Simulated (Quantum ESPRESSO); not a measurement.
Quick settings and what they miss: Ag (Im-3m, 1 atom in the cell)

Self-consistent single point.

```
CELL_PARAMETERS angstrom
     -1.67238     1.67238     1.67238
      1.67238    -1.67238     1.67238
      1.67238     1.67238    -1.67238
ATOMIC_POSITIONS crystal
  Ag 0.00000 0.00000 0.00000
```

Method: PBEsol, SSSP 1.1.2 precision (PBE) pseudopotentials (plane waves; Quantum ESPRESSO 7.5).

Base settings: ecutwfc = 75 Ry; occupations = smearing; smearing = gaussian; degauss = 0.0099958 Ry; input_dft = pbesol; potentials = {Ag: Ag_ONCV_PBE-1.0.oncvpsp.upf}; K_POINTS = automatic 18 18 18 0 0 0; conv_thr = 1e-11 Ry; mixing_beta = 0.4.

Tight run (finer mesh or higher cutoff; not a proven limit): ecutwfc: 75 Ry → 105 Ry; conv_thr: 1e-11 Ry → 7.3e-11 Ry; K_POINTS: automatic 18 18 18 0 0 0 → automatic 25 25 25 0 0 0. It gave Fermi level (on the code's own zero) 15.78 eV; pressure -9.71 GPa.

Quick runs, as changes from the base:
- A: the base itself
- B: ecutwfc: 75 Ry → 20 Ry; degauss: 0.0099958 Ry → 0.019992 Ry; input_dft: pbesol → default; pseudopotentials: {Ag: Ag_ONCV_PBE-1.0.oncvpsp.upf} → {Ag: ag_lda_v1.4.uspp.F.UPF}; K_POINTS: automatic 18 18 18 0 0 0 → automatic 8 8 8 0 0 0; ecutrho: default → 160 Ry [LDA (PZ)]
- C: ecutwfc: 75 Ry → 52 Ry; smearing: gaussian → marzari-vanderbilt; degauss: 0.0099958 Ry → 0.036749 Ry; K_POINTS: automatic 18 18 18 0 0 0 → automatic 8 8 8 0 0 0
- D: ecutwfc: 75 Ry → 45 Ry; conv_thr: 1e-11 Ry → 7.3e-06 Ry; K_POINTS: automatic 18 18 18 0 0 0 → automatic 1 1 1 1 1 1
- E: ecutwfc: 75 Ry → 60 Ry; smearing: gaussian → fermi-dirac; conv_thr: 1e-11 Ry → 7.3e-06 Ry; K_POINTS: automatic 18 18 18 0 0 0 → automatic 2 2 2 1 1 1
- F: K_POINTS: automatic 18 18 18 0 0 0 → automatic 4 4 4 1 1 1

Energies are extrapolated to zero smearing width, which holds to low order in the width alone (under cold and Methfessel-Paxton smearing the free energy itself is taken).

Dashes: energy of B, another energy zero; pressure of D, E, not trusted under this conv_thr with d or f elements.

† marks runs with another functional, U, potentials or spin treatment: their distance from the tight run is not a convergence error alone.

The count of work is k-points × plane waves × bands × iterations; it is no time. 

The starting cell comes from a database of computed structures (which also holds hypothetical and non-ambient phases and stackings), without a prior relaxation at this level. Its lattice was rescaled by a random factor within 2.5 % of one. In the base run, with a pressure of about -10 GPa the cell is away from its equilibrium volume at this level.

```
run  energy less tight (meV/atom)  pressure less tight (GPa)  count of work / tight
---  ----------------------------  -------------------------  ---------------------
A                             6.1                       0.21                   0.24
B†                              –                    -567.00                 0.0045
C                            31.1                       0.34                  0.022
D                         11191.5                          –                0.00035
E                          -213.7                          –                0.00068
F                            34.0                       0.25                 0.0080
```

Among the runs at the tight run's level, the energy misses run from 6.1 to 11191.5 meV/atom.
